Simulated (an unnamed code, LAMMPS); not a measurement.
Amorphous carbon, 512 atoms, cooled at 50 K/ps under 3 GPa

Cell 16.66 × 16.66 × 16.66 Å, C512, 512 atoms. Prepared with Erhart-Albe potential (SiC_Erhart-Albe.tersoff) in LAMMPS: heated to 4700 K at 1.8 g/cm3, cooled to 500 K at 50 K/ps under 3 GPa, released and minimised. 

That structure was relaxed on with PBE, support functions at accuracy medium on the grid of 420 eV run with the unnamed code. Basis: localised support functions (accuracy medium) on a full density matrix. k-points: zone centre alone; occupations: Fermi-Dirac, 0.050 eV; spin polarisation not allowed. Scalar-relativistic, no spin-orbit coupling.

Geometry partly relaxed, in the cell of the classical structure, which was held fixed: the largest remaining force component is 1.400 eV/Å, and the pressure in PBE is −7.3 GPa (the cell is under tension).

Problem. What do the first DFT relaxation steps change in the classical structure, at fixed cell?

Solution. The energy falls by 153.7 meV an atom over 16 steps; atoms move by 0.274 Å root mean square, 1.28 Å at most.
```json
[
 {"quantity": "2-fold atoms (%)", "classical minimum": "1.8", "after DFT steps": "2.7"},
 {"quantity": "3-fold atoms (%)", "classical minimum": "91.4", "after DFT steps": "87.5"},
 {"quantity": "4-fold atoms (%)", "classical minimum": "6.8", "after DFT steps": "9.8"},
 {"quantity": "spread of bond angles (°)", "classical minimum": "5.9", "after DFT steps": "10.6"}
]
```
